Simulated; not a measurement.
# PbTiO3, carrier doping

Base system: PbTiO3 in the cubic perovskite structure (space group Pm-3m, No. 221; a = 3.966 Å).

Carriers are added at fixed cell with a uniform background; the Fermi–Dirac width is that of 300 K.

Calculations: PBE (PAW; 420 eV plane waves; no spin-orbit coupling).

Notes on the quantities. Fermi level from band edge: Fermi level relative to the doped band's edge (positive inside the band; to 0.05 eV).

| variant | gap between the host's bands | Fermi level from band edge |
|---|---|---|
| undoped | 1.66 eV | – |
| electrons 2.0×10^21 cm⁻³ | 1.86 eV | +0.15 eV |
| electrons 3.0×10^21 cm⁻³ | 1.96 eV | +0.15 eV |
| electrons 5.0×10^21 cm⁻³ | 2.16 eV | +0.25 eV |
| electrons 1.0×10^22 cm⁻³ | 2.46 eV | +0.50 eV |
| holes 2.0×10^21 cm⁻³ | 1.68 eV | +0.30 eV |
| holes 3.0×10^21 cm⁻³ | 1.70 eV | +0.35 eV |
| holes 5.0×10^21 cm⁻³ | ? | ? |
| holes 1.0×10^22 cm⁻³ | 1.78 eV | +0.55 eV |

Fill in the withheld entries from the trend.


- holes 5.0×10^21 cm⁻³, gap between the host's bands: 1.72 eV
- holes 5.0×10^21 cm⁻³, Fermi level from band edge: +0.40 eV

Charged cell with a jellium background: band edges are those of the host's band count, energies are not comparable with the neutral cell, and many-body gap narrowing is missing. Spin-orbit coupling, missing from the scalar runs, can matter with Pb. No phonon test of stability was made. All final runs are without spin polarisation. Many cubic perovskites are stable only at high temperature; tilts and polar distortions were not tested. This is not the structure that PbTiO3 has at room temperature and ambient pressure.
